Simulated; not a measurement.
## VO2 (model structure, from the CdCl2 type, R-3m, No. 166)

These are PBEsol (plane waves, PAW) values and carry that method's errors.

Run with plane-wave cutoff 500 eV, 16×16×16 k mesh, Fermi–Dirac smearing 0.05 eV, spin-polarised with parallel moments, scalar-relativistic PAW data made under PBE.

Cell (relaxed at this level):

```cif
data_O2V
_chemical_formula_sum 'V1 O2'
_space_group_name_H-M_alt 'P 1'
_space_group_IT_number 1
_cell_length_a 5.34753
_cell_length_b 5.34753
_cell_length_c 5.34753
_cell_angle_alpha 30.870
_cell_angle_beta 30.870
_cell_angle_gamma 30.870
loop_
_space_group_symop_operation_xyz
  'x, y, z'
loop_
_atom_site_label
_atom_site_type_symbol
_atom_site_fract_x
_atom_site_fract_y
_atom_site_fract_z
_atom_site_occupancy
V1 V 0.00000 0.00000 0.00000 1
O1 O 0.26810 0.26810 0.26810 1
O2 O 0.73190 0.73190 0.73190 1
```

```
Item                                              Result
-----------------------------------------------  -------
magnetic moment (largest site, within a sphere)  0.76 μB
```

Note: the magnetic order was assumed, not searched for or taken from measurement; the whole cell carries 1.00 μB, the full spin moment of one d electron on V4+, of which the sphere holds only a part; the cell keeps the symmetry of its start, so it can be a saddle point; the cell has widely spaced layers and the level no dispersion term, so their spacing and the moduli can rest on weak binding.

Moments are spin moments.

A model structure was made by putting elements into a prototype or built by hand; it is no filed structure, need not be a known phase, and can be a saddle point held by its symmetry.
